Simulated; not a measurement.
## LiNbO3, response to strain

Take LiNbO3 (space group R3c, No. 161; a = 5.135 Å, c = 13.824 Å (hexagonal axes)) as the base.

Strains are applied to the cell and any free atomic positions relax.

Computed with PBEsol (plane waves to 420 eV, PAW, scalar-relativistic without spin-orbit coupling).

Candidates:
(a) isotropic strain +3.00 %
(b) isotropic strain +1.50 %
(c) isotropic strain +0.75 %

### Question
Order them by largest internal atomic displacement, lowest first.

### Answer
(c) isotropic strain +0.75 % (0.023 Å), (b) isotropic strain +1.50 % (0.048 Å), (a) isotropic strain +3.00 % (0.106 Å)

Whether these cells are dynamically stable was not tested.

The program is a first-principles code.
